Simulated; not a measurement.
GaSe: response to strain

Base system: GaSe in the beta-GaS type structure (space group P6_3/mmc, No. 194; a = 3.753 Å, c = 16.118 Å; layered, stacked along the Cartesian z axis). Axes: x lies along a and z along c of the hexagonal cell.

Strains are applied to the cell and any free atomic positions relax; under biaxial strain the out-of-plane vector relaxes too.

The values are results of plane-wave PAW DFT at the r2SCAN+rVV10 level (unnamed code 500 eV), no spin-orbit coupling, earlier PAW set, not measurements.

Candidates:
(a) biaxial strain −0.88 %, plane normal [001], relaxed out of plane
(b) uniaxial strain ε_yy = +3.09 %
(c) uniaxial strain ε_zz = −5.63 %

For the base:

| Property | Result |
|---|---|
| Band gap | 1.47 eV |

**Question.** Order them by band gap, lowest first.

**Answer.** (c) uniaxial strain ε_zz = −5.63 % (1.03 eV), (b) uniaxial strain ε_yy = +3.09 % (1.14 eV), (a) biaxial strain −0.88 %, plane normal [001], relaxed out of plane (1.58 eV)

Semilocal Kohn–Sham gaps tend to fall short of experiment. No phonon test of stability was made.
